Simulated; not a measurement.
## How the lattice parameter c of TaO2 (model structure, started from the CdCl2 type, R-3m, No. 166, 3 atoms in the cell) moves with the method

No measured value is used here.

| level (code) | value (Å) |
|---|---|
| LDA | 13.561 |
| PBE | 16.681 |
| PBEsol | 15.128 |
| PBE-D3(BJ) | [?] |
| r²SCAN | 14.273 |
| r²SCAN+rVV10 | [?] |

Q: What belongs in the gaps?

A: 
- PBE-D3(BJ), value (Å): 14.021
- r²SCAN+rVV10, value (Å): 13.575

Density-functional levels without +SOC have no spin–orbit coupling. Cutoffs differ between the levels. The program's density-functional and Hartree–Fock values are scalar-relativistic unless marked +SOC, with PAW data made under PBE.

A model structure was made by putting elements into a prototype or built by hand; it is no filed structure, need not be a known phase, and can be a saddle point held by its symmetry.
